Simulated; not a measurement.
Start of a relaxation of BaTiO3/KNbO3 cubic perovskite (001) superlattice Ba5K3Nb4Ti4O24 on BaTiO3, with like interfaces (BaTiO3 and KNbO3 held in this type, which need not be the stable form; untilted and non-polar, as the cell's symmetry holds it, where a distortion can lie lower):

```xyz
40
Lattice="4.0193 0.0000 0.0000 0.0000 4.0193 0.0000 0.0000 0.0000 32.2727" Properties=species:S:1:pos:R:3 pbc="T T T"
Ba     0.0000     0.0000     0.0000
O      2.0096     2.0096     0.0000
Ti     2.0096     2.0096     2.0096
O      2.0096     0.0000     2.0096
O      0.0000     2.0096     2.0096
Ba     0.0000     0.0000     4.0193
O      2.0096     2.0096     4.0193
Ti     2.0096     2.0096     6.0289
O      2.0096     0.0000     6.0289
O      0.0000     2.0096     6.0289
Ba     0.0000     0.0000     8.0386
O      2.0096     2.0096     8.0386
Ti     2.0096     2.0096    10.0482
O      2.0096     0.0000    10.0482
O      0.0000     2.0096    10.0482
Ba     0.0000     0.0000    12.0579
O      2.0096     2.0096    12.0579
Ti     2.0096     2.0096    14.0675
O      2.0096     0.0000    14.0675
O      0.0000     2.0096    14.0675
Ba     0.0000     0.0000    16.0772
O      2.0096     2.0096    16.0772
Nb     2.0096     2.0096    18.0953
O      2.0096     0.0000    18.0953
O      0.0000     2.0096    18.0953
K      0.0000     0.0000    20.1218
O      2.0096     2.0096    20.1218
Nb     2.0096     2.0096    22.1484
O      2.0096     0.0000    22.1484
O      0.0000     2.0096    22.1484
K      0.0000     0.0000    24.1749
O      2.0096     2.0096    24.1749
Nb     2.0096     2.0096    26.2015
O      2.0096     0.0000    26.2015
O      0.0000     2.0096    26.2015
K      0.0000     0.0000    28.2280
O      2.0096     2.0096    28.2280
Nb     2.0096     2.0096    30.2546
O      2.0096     0.0000    30.2546
O      0.0000     2.0096    30.2546
```

The numbers are results of PBE (plane waves to 420 eV, PAW), not measurements. Scalar-relativistic, without spin–orbit coupling; the runs are not spin-polarised. Its k-point mesh 9×9×1, Fermi–Dirac width 0.05 eV.

Held fixed: cell quantities a, b, angles; free forces relaxed under 0.02 eV/Å.

**Question.** What does it relax into, and how much energy is released?

**Answer.** The energy falls by 0.301 eV, and the end has space group P4/mmm, which the start had and the run cannot lower.

```xyz
40
Lattice="4.0193 0.0000 0.0000 0.0000 4.0193 0.0000 0.0000 0.0000 32.3999" Properties=species:S:1:pos:R:3 pbc="T T T"
Ba     0.0000     0.0000     0.0614
O      2.0096     2.0096    -0.0012
Ti     2.0096     2.0096     2.0578
O      2.0096     0.0000     2.0275
O      0.0000     2.0096     2.0275
Ba     0.0000     0.0000     4.0573
O      2.0096     2.0096     4.0340
Ti     2.0096     2.0096     6.0687
O      2.0096     0.0000     6.0572
O      0.0000     2.0096     6.0572
Ba     0.0000     0.0000     8.0703
O      2.0096     2.0096     8.0703
Ti     2.0096     2.0096    10.0718
O      2.0096     0.0000    10.0833
O      0.0000     2.0096    10.0833
Ba     0.0000     0.0000    12.0833
O      2.0096     2.0096    12.1066
Ti     2.0096     2.0096    14.0827
O      2.0096     0.0000    14.1130
O      0.0000     2.0096    14.1130
Ba     0.0000     0.0000    16.0792
O      2.0096     2.0096    16.1418
Nb     2.0096     2.0096    18.2404
O      2.0096     0.0000    18.1422
O      0.0000     2.0096    18.1422
K      0.0000     0.0000    20.2590
O      2.0096     2.0096    20.1800
Nb     2.0096     2.0096    22.2739
O      2.0096     0.0000    22.2372
O      0.0000     2.0096    22.2372
K      0.0000     0.0000    24.2702
O      2.0096     2.0096    24.2702
Nb     2.0096     2.0096    26.2666
O      2.0096     0.0000    26.3033
O      0.0000     2.0096    26.3033
K      0.0000     0.0000    28.2814
O      2.0096     2.0096    28.3604
Nb     2.0096     2.0096    30.3001
O      2.0096     0.0000    30.3983
O      0.0000     2.0096    30.3983
```
